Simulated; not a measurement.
Functionals compared on NH3 on monolayer 1H MoS2, one in a 3x3 cell, started at the site 'bridge S-S (span 3.2 Å)', in the program (plane waves, PAW). The structure was relaxed with PBE; the other rows are single points on it, each with its references at the same level. Cutoff 420 eV (500 eV for r2SCAN). All four functionals used the same 2x2x1 mesh.

Host crystal: monolayer 1H MoS2, with a band gap (PBE, scalar-relativistic without spin-orbit coupling).

Model: 31-atom slab, 2x2x1 mesh, Fermi-Dirac 0.01 eV, dipole correction, 1 atoms held, the rest relaxed; no symmetry held; no spin, no spin-orbit, no U, no dispersion correction. At the end no host atom lies within bonding distance. In PBE it is, or lies within 0.03 eV of, the lowest of the starts that converged. These notes are the PBE run's. Adsorption energies are against NH3(g). A negative adsorption energy means that the adsorbate is more stable on the surface than in its reference.

```
functional  adsorption energy (eV)  rough cost of the single point
----------  ----------------------  ------------------------------
PBE                          -0.03                               –
RPBE                          0.01        roughly 2.0 core-minutes
r2SCAN                           …          roughly 4 core-minutes
HSE06                        -0.02         roughly 90 core-minutes
```

What belongs in the gaps?


- r2SCAN, adsorption energy (eV): -0.05

The program is an electronic-structure code.
